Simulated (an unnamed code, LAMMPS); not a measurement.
Crystalline C, 1000 atoms, one frame of classical dynamics at 1200 K, cell scaled from the potential's lattice parameter to the PBE one and held. Cell 17.86 × 17.86 × 17.86 Å, C1000, 1000 atoms. Prepared with Erhart-Albe potential (SiC_Erhart-Albe.tersoff) run with LAMMPS: 30 ps at 1200 K at fixed volume, last frame. The 60 atoms nearest one atom, with forces from PBE, support functions at accuracy medium on the grid of 420 eV in the unnamed code on the whole cell:

```csv
x (Å),y,z,Fx (eV/Å),Fy,Fz
0.000,0.000,0.000,0.24,-1.03,-1.93
0.814,-0.886,-0.997,3.59,0.28,1.77
0.986,0.880,0.839,-3.02,-0.45,-1.08
-0.916,0.838,-0.957,0.54,0.70,1.04
-0.887,-0.945,0.923,1.09,0.70,-4.12
-1.735,-0.066,1.690,-3.00,1.43,0.98
-0.050,1.738,1.714,3.22,0.73,-0.71
1.822,-0.061,1.694,-1.15,-0.53,-0.60
-1.779,1.761,-0.051,-0.55,0.47,-1.73
0.029,-1.789,1.764,-0.99,-1.29,-1.51
-1.768,-0.109,-1.804,0.09,2.91,-2.04
-1.753,-1.835,-0.064,-0.16,1.03,0.46
1.746,0.029,-1.855,-0.24,-0.43,-1.32
1.810,1.810,-0.114,0.04,-2.07,2.21
-0.044,1.783,-1.845,0.68,-1.07,0.41
1.902,-1.775,-0.039,-4.63,0.68,-1.39
0.057,-1.850,-1.876,-1.56,1.57,0.39
-0.870,0.806,2.578,0.75,0.55,-0.67
0.843,2.578,-0.922,0.20,3.61,-0.49
0.890,-2.625,0.843,2.65,-1.46,-0.29
-0.885,2.646,0.822,-1.29,-0.14,1.04
-2.687,0.891,0.758,0.82,-0.86,1.45
0.918,-0.990,2.612,1.12,2.68,0.30
2.667,0.879,-1.009,-0.60,0.78,0.85
-0.817,-2.717,-0.957,-1.77,1.18,-0.53
-2.695,-0.897,-0.966,2.41,-2.10,0.78
2.750,-0.902,0.843,-1.75,-0.21,-1.32
0.905,1.006,-2.727,-3.21,-4.81,0.41
-0.875,-0.960,-2.757,0.71,2.69,1.75
-0.023,3.493,-0.057,0.01,1.74,-0.94
0.064,-0.034,3.505,-0.72,-0.68,-0.82
-0.001,-3.509,-0.051,2.84,-1.92,-0.50
-3.510,-0.072,-0.099,-3.54,2.82,1.25
3.539,0.074,-0.113,0.36,-3.07,0.68
0.000,0.040,-3.661,0.01,-0.72,0.32
2.659,0.817,2.471,1.48,2.70,3.99
0.854,2.696,2.548,-0.74,-1.78,2.63
-0.920,-2.697,2.525,1.15,-1.04,3.18
-2.737,-0.884,2.546,3.07,-1.40,0.98
2.666,-2.625,-0.987,1.15,-1.51,-0.94
-2.681,-2.680,0.810,1.35,-1.74,-0.52
-2.666,2.677,-0.958,-1.14,-1.31,-0.27
-0.909,2.670,-2.698,1.11,1.11,-1.69
2.704,2.696,0.837,-1.56,0.11,-2.53
-2.683,0.817,-2.757,-0.69,1.85,1.57
2.615,-0.870,-2.856,3.00,2.28,3.97
0.912,-2.683,-2.790,-0.11,0.86,0.33
-1.759,1.686,3.347,-0.60,1.47,5.41
1.790,1.738,3.433,-0.12,0.79,0.29
1.703,3.571,1.702,2.56,-0.57,-0.91
3.563,1.758,1.665,-0.35,0.41,-0.57
1.704,3.553,-1.777,1.50,1.22,-2.63
-1.778,-1.802,3.505,0.03,0.73,-1.76
1.845,-1.832,3.467,-0.68,0.72,0.89
-3.533,-1.829,1.725,-2.15,1.42,-2.33
-1.815,-1.728,-3.539,-0.21,-1.71,-4.24
-3.589,1.811,1.630,1.02,-1.70,3.07
1.670,1.813,-3.580,3.75,3.50,-3.49
-3.546,-1.763,-1.825,-1.08,-1.01,0.08
3.555,-1.870,1.698,3.33,1.79,0.96
```
